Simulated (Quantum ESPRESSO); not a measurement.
**Quantum ESPRESSO run on Li2MnO3 (C2/m, 12 atoms in the cell): self-consistent single point**

Level of theory: PBEsol+U, GBRV 1.5 ultrasoft (PBESOL) pseudopotentials (plane waves; Quantum ESPRESSO).

Input as run:

```fortran
&control
    calculation = 'scf',
    prefix = 'run',
    outdir = './work',
    pseudo_dir = './',
    tprnfor = .true.,
    tstress = .true.,
/
&system
    ibrav = 0,
    celldm(1) = 9.31392470,
    nat = 12,
    ntyp = 3,
    ecutwfc = 50,
    ecutrho = 400,
    occupations = 'smearing',
    smearing = 'fermi-dirac',
    degauss = 0.0073499,
    nspin = 2,
    starting_magnetization(1) = 0.267,
/
&electrons
    conv_thr = 1.0d-10,
    mixing_beta = 0.3,
/
ATOMIC_SPECIES
Mn    54.9380  mn_pbesol_v1.5.uspp.F.UPF
Li     6.9400  li_pbesol_v1.4.uspp.F.UPF
O     15.9990  o_pbesol_v1.2.uspp.F.UPF
ATOMIC_POSITIONS crystal
Mn    0.83292000    0.16708000    0.00000000
Mn    0.16708000    0.83292000    0.00000000
Li    0.50000000    0.50000000    0.00000000
Li    0.00000000    0.00000000    0.50000000
Li    0.33940000    0.66060000    0.50000000
Li    0.66060000    0.33940000    0.50000000
O     0.21890000    0.21890000    0.22730000
O     0.78110000    0.78110000    0.77270000
O     0.93281000    0.57519000    0.22330000
O     0.42481000    0.06719000    0.77670000
O     0.06719000    0.42481000    0.77670000
O     0.57519000    0.93281000    0.22330000
K_POINTS automatic
3 3 3  0 0 0
CELL_PARAMETERS alat
   0.50084031    -0.86553971     0.00000000
   0.50084031     0.86553971     0.00000000
  -0.33999479     0.00000000     0.96225007
HUBBARD {ortho-atomic}
U Mn-3d 3.9
```

Output (repeated stretches shortened):

```
     Message from routine setup:
     using ibrav=0 with symmetry is DISCOURAGED, use correct ibrav instead
     G-vector sticks info
     --------------------
     sticks:   dense  smooth     PW     G-vecs:    dense   smooth      PW
     Sum        2399    1189    353                91129    32213    5145

     bravais-lattice index     =            0
     lattice parameter (alat)  =       9.3139  a.u.
     unit-cell volume          =     674.0659 (a.u.)^3
     number of atoms/cell      =           12
     number of atomic types    =            3
     number of electrons       =        78.00
     number of Kohn-Sham states=           47
     kinetic-energy cutoff     =      50.0000  Ry
     charge density cutoff     =     400.0000  Ry
     scf convergence threshold =      1.0E-10
     mixing beta               =       0.3000
     number of iterations used =            8  plain     mixing
     Exchange-correlation= SLA  PW   PSX  PSC
                           (   1   4  10   8   0   0   0)
     Hubbard projectors: ortho-atomic
     Hubbard parameters of DFT+U (Dudarev formulation) in eV:
     U(Mn-3d) =  3.9000

     crystal axes: (cart. coord. in units of alat)
               a(1) = (   0.500840  -0.865540   0.000000 )
               a(2) = (   0.500840   0.865540   0.000000 )
               a(3) = (  -0.339995   0.000000   0.962250 )

     reciprocal axes: (cart. coord. in units 2 pi/alat)
               b(1) = (  0.998322 -0.577674  0.352740 )
               b(2) = (  0.998322  0.577674  0.352740 )
               b(3) = ( -0.000000  0.000000  1.039231 )

     ./mn_pbesol_v1.5.uspp.F.UPF
     Pseudo is Ultrasoft + core correction, Zval = 15.0
     Using radial grid of  859 points,  6 beta functions with:
     Q(r) pseudized with  8 coefficients,  rinner =    0.950   0.950   0.950
                                                       0.950   0.950

     ./li_pbesol_v1.4.uspp.F.UPF
   [... lines left out ...]
        k(   10) = (  -0.0000000  -0.3851162   0.3464103), wk =   0.1481481

     Dense  grid:    91129 G-vectors     FFT dimensions: (  60,  60,  64)

     Smooth grid:    32213 G-vectors     FFT dimensions: (  45,  45,  45)

     Initial potential from superposition of free atoms

     starting charge      75.1966, renormalised to      78.0000

     STARTING HUBBARD OCCUPATIONS:

     =================== HUBBARD OCCUPATIONS ===================
     ------------------------ ATOM    1 ------------------------
     Tr[ns(  1)] (up, down, total) =   5.00000  0.00000  5.00000
     Atomic magnetic moment for atom   1 =   5.00000
     SPIN  1
     eigenvalues:
       1.000  1.000  1.000  1.000  1.000
     SPIN  2
     eigenvalues:
       0.000  0.000  0.000  0.000  0.000
     ------------------------ ATOM    2 ------------------------
     Tr[ns(  2)] (up, down, total) =   5.00000  0.00000  5.00000
     Atomic magnetic moment for atom   2 =   5.00000
     SPIN  1
     eigenvalues:
       1.000  1.000  1.000  1.000  1.000
     SPIN  2
     eigenvalues:
       0.000  0.000  0.000  0.000  0.000

     Number of occupied Hubbard levels =   10.0000

     Atomic wfc used for Hubbard projectors are orthogonalized
     Self-consistent Calculation

     iteration #  1     ecut=    50.00 Ry     beta= 0.30
     Davidson diagonalization with overlap
     ethr =  1.00E-02,  avg # of iterations =  3.0

     =================== HUBBARD OCCUPATIONS ===================
     ------------------------ ATOM    1 ------------------------
     Tr[ns(  1)] (up, down, total) =   3.26869  0.26513  3.53382
     Atomic magnetic moment for atom   1 =   3.00356
     SPIN  1
     eigenvalues:
       0.202  0.202  0.951  0.957  0.957
     SPIN  2
     eigenvalues:
       0.029  0.030  0.030  0.087  0.088
     ------------------------ ATOM    2 ------------------------
     Tr[ns(  2)] (up, down, total) =   3.26869  0.26513  3.53382
     Atomic magnetic moment for atom   2 =   3.00356
     SPIN  1
     eigenvalues:
       0.202  0.202  0.951  0.957  0.957
     SPIN  2
     eigenvalues:
       0.029  0.030  0.030  0.087  0.088

     Number of occupied Hubbard levels =    7.0676

     total energy              =    -671.78820387 Ry
     estimated scf accuracy    <       8.90356944 Ry

   [... lines left out ...]

     total magnetization       =     6.00 Bohr mag/cell
     absolute magnetization    =     6.98 Bohr mag/cell

     iteration # 18     ecut=    50.00 Ry     beta= 0.30
     Davidson diagonalization with overlap
     ethr =  2.35E-13,  avg # of iterations =  2.0

     negative rho (up, down):  0.000E+00 1.232E-04

     Magnetic moment per site  (integrated on atomic sphere of radius R)
     atom   1 (R=0.159)  charge= 11.7100  magn=  2.7261
     atom   2 (R=0.159)  charge= 11.7100  magn=  2.7261
     atom   3 (R=0.168)  charge=  2.1869  magn=  0.0046
     atom   4 (R=0.168)  charge=  2.1551  magn=  0.0004
     atom   5 (R=0.168)  charge=  2.1519  magn=  0.0004
     atom   6 (R=0.168)  charge=  2.1519  magn=  0.0004
     atom   7 (R=0.159)  charge=  5.2668  magn= -0.0443
     atom   8 (R=0.159)  charge=  5.2668  magn= -0.0443
     atom   9 (R=0.159)  charge=  5.2636  magn= -0.0493
     atom  10 (R=0.159)  charge=  5.2636  magn= -0.0493
     atom  11 (R=0.159)  charge=  5.2636  magn= -0.0493
     atom  12 (R=0.159)  charge=  5.2636  magn= -0.0493
     End of self-consistent calculation

     =================== HUBBARD OCCUPATIONS ===================
     ------------------------ ATOM    1 ------------------------
     Tr[ns(  1)] (up, down, total) =   4.08817  0.96827  5.05643
     Atomic magnetic moment for atom   1 =   3.11990
     SPIN  1
     eigenvalues:
       0.549  0.551  0.996  0.996  0.996
     SPIN  2
     eigenvalues:
       0.107  0.115  0.117  0.314  0.315
     ------------------------ ATOM    2 ------------------------
     Tr[ns(  2)] (up, down, total) =   4.08817  0.96827  5.05643
     Atomic magnetic moment for atom   2 =   3.11990
     SPIN  1
     eigenvalues:
       0.549  0.551  0.996  0.996  0.996
     SPIN  2
     eigenvalues:
       0.107  0.115  0.117  0.314  0.315

     Number of occupied Hubbard levels =   10.1129

 ------ SPIN UP ------------

          k = 0.0000 0.0000 0.0000 (  4039 PWs)   bands (ev):

   -73.8067 -73.7923 -42.6577 -42.6570 -42.6110 -42.5886 -42.5826 -42.5802
   -35.0248 -34.9890 -34.9712 -34.5610 -10.7306  -9.2025  -9.1330  -9.1137
    -9.0984  -9.0915   0.8608   1.3947   1.4064   1.8475   1.8639   1.8786
     2.6555   2.7066   3.5614   3.7058   4.0300   4.0894   4.4903   5.2660
     5.2956   5.3990   5.9303   6.0294   6.0497   6.5146   6.5933   6.8111
     7.0183   7.0429   9.6302   9.6603  10.1876  10.2011  14.7386

          k = 0.0000 0.0000 0.3464 (  4040 PWs)   bands (ev):

   -73.8066 -73.7923 -42.6577 -42.6570 -42.6111 -42.5886 -42.5826 -42.5803
   -35.0238 -34.9887 -34.9714 -34.5612 -10.6219  -9.3492  -9.1411  -9.1284
    -9.0956  -9.0948   1.2474   1.3921   1.4162   1.7434   1.8532   1.9969
     2.6825   2.7228   3.5282   3.5428   4.2466   4.3259   4.4697   4.9425
     5.3380   5.4795   5.5940   5.9613   5.9881   6.4820   6.5431   6.6492
     6.9722   6.9946   9.6385   9.6409  10.2048  10.2408  15.5686

   [... 8 blocks of this kind left out ...]

 ------ SPIN DOWN ----------

          k = 0.0000 0.0000 0.0000 (  4039 PWs)   bands (ev):

   -70.1678 -70.1512 -39.1412 -39.1352 -39.0607 -39.0460 -39.0450 -39.0300
   -35.0217 -34.9860 -34.9685 -34.5517 -10.7235  -9.2326  -9.1013  -9.0983
   [... lines left out ...]
     the Fermi energy is     8.2628 ev
!    total energy              =    -673.55573774 Ry
     total magnetization       =     6.00 Bohr mag/cell
     absolute magnetization    =     6.98 Bohr mag/cell
   [... lines left out ...]

     Forces acting on atoms (cartesian axes, Ry/au):

     atom    1 type  1   force =     0.00000000    0.00014489    0.00000000
     atom    2 type  1   force =    -0.00000000   -0.00014489   -0.00000000
     atom    3 type  2   force =     0.00000000    0.00000000    0.00000000
     atom    4 type  2   force =     0.00000000    0.00000000    0.00000000
     atom    5 type  2   force =     0.00000000    0.00115263    0.00000000
     atom    6 type  2   force =     0.00000000   -0.00115263    0.00000000
     atom    7 type  3   force =     0.00189939    0.00000000    0.00195305
     atom    8 type  3   force =    -0.00189939    0.00000000   -0.00195305
     atom    9 type  3   force =    -0.00066579    0.00232873    0.00301585
     atom   10 type  3   force =     0.00066579    0.00232873   -0.00301585
     atom   11 type  3   force =     0.00066579   -0.00232873   -0.00301585
     atom   12 type  3   force =    -0.00066579   -0.00232873    0.00301585

     Total force =     0.008797     Total SCF correction =     0.000011

     negative rho (up, down):  0.000E+00 1.232E-04
          total   stress  (Ry/bohr**3)                   (kbar)     P=       -5.39
  -0.00002699   0.00000000   0.00000481           -3.97        0.00        0.71
   0.00000000  -0.00001749   0.00000000            0.00       -2.57        0.00
   0.00000481   0.00000000  -0.00006535            0.71        0.00       -9.61

   JOB DONE.
```

The run converged in 18 iterations.

The starting cell comes from a database of published, mostly measured structures (it also holds non-ambient and calculated ones), without a prior relaxation at this level. The magnetic order is the one reached from the typed start; others were not searched systematically. With U or open f shells several self-consistent states can exist.

Cost on one core of a shared machine: roughly 5 min.
